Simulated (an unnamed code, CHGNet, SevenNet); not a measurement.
# How the equilibrium lattice constant a of AlPt₃ (Pm-3m, No. 221, 4 atoms in the cell; start mp-188) moves with the method

No measured value is used here.

```json
[
 {"level (code)": "CHGNet 0.3.0", "value (Å)": "3.925"},
 {"level (code)": "SevenNet-0", "value (Å)": "3.924"},
 {"level (code)": "SevenNet-l3i5", "value (Å)": "3.924"},
 {"level (code)": "LDA (unnamed code)", "value (Å)": "3.849"},
 {"level (code)": "PBE (unnamed code)", "value (Å)": "3.919"},
 {"level (code)": "PBEsol (unnamed code)", "value (Å)": "3.874"}
]
```

Density-functional levels without +SOC have no spin–orbit coupling. CHGNet 0.3.0, SevenNet-0, SevenNet-l3i5, LDA, PBE, PBEsol: the relaxation could not lower the start's symmetry, so the cell can be a saddle point above a distorted one. The unnamed code's density-functional and Hartree–Fock values are scalar-relativistic unless marked +SOC, with PAW data made under PBE.

Machine-learned potentials (CHGNet 0.3.0, SevenNet-0, SevenNet-l3i5) are trained on DFT data: a solid inside that data is no test of them.

A start named mp-… is a Materials Project structure, which need not be a measured phase.

The unnamed code is a first-principles code.
